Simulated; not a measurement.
## A computed series for ZnSe: point defects

The parent structure is a 16-atom supercell of ZnSe in the zinc blende structure (space group F-43m, No. 216) at its relaxed geometry.

```xyz
16
Lattice="0.0000 5.7330 5.7330 5.7330 0.0000 5.7330 5.7330 5.7330 0.0000" Properties=species:S:1:pos:R:3 pbc="T T T"
Se     4.2998     4.2998     4.2998
Se     7.1663     7.1663     4.2998
Se     7.1663     4.2998     7.1663
Se    10.0328     7.1663     7.1663
Se     4.2998     7.1663     7.1663
Se     7.1663    10.0328     7.1663
Se     7.1663     7.1663    10.0328
Se    10.0328    10.0328    10.0328
Zn     0.0000     0.0000     0.0000
Zn     2.8665     2.8665     0.0000
Zn     2.8665     0.0000     2.8665
Zn     5.7330     2.8665     2.8665
Zn     0.0000     2.8665     2.8665
Zn     2.8665     5.7330     2.8665
Zn     2.8665     2.8665     5.7330
Zn     5.7330     5.7330     5.7330
```

One neutral defect a cell, atoms relaxed at fixed cell.

Level of theory: PBE, PAW, cutoff 420 eV, no spin-orbit coupling, earlier PAW set.

| variant | largest displacement of a host atom from its site in the perfect cell | pressure |
|---|---|---|
| perfect supercell | – | 0.0 GPa |
| Se interstitial (started 2.48 Å from the nearest host atom), symmetric start | 0.20 Å | 5.3 GPa |
| Se on a Zn site (antisite) | 0.32 Å | 1.8 GPa |
| Cd on a Zn site, symmetric start | 0.11 Å | 1.8 GPa |
| As on a Se site, symmetric start | 0.05 Å | -0.2 GPa |

The cell is small, so the values are those of an ordered compound at a high defect concentration; dilute-limit values will differ. A case with no gap was solved on a k-mesh chosen for an insulator, which is coarse for it. Defects with a symmetric start kept the site's symmetry and may sit on a saddle; the others started slightly shaken. Starting moments died away, wholly or in part, for Se interstitial (started 2.48 Å from the nearest host atom), Se on a Zn site (antisite) and As on a Se site; another magnetic solution may exist. They also died away for Cd on a Zn site, as expected for a closed-shell substitution.
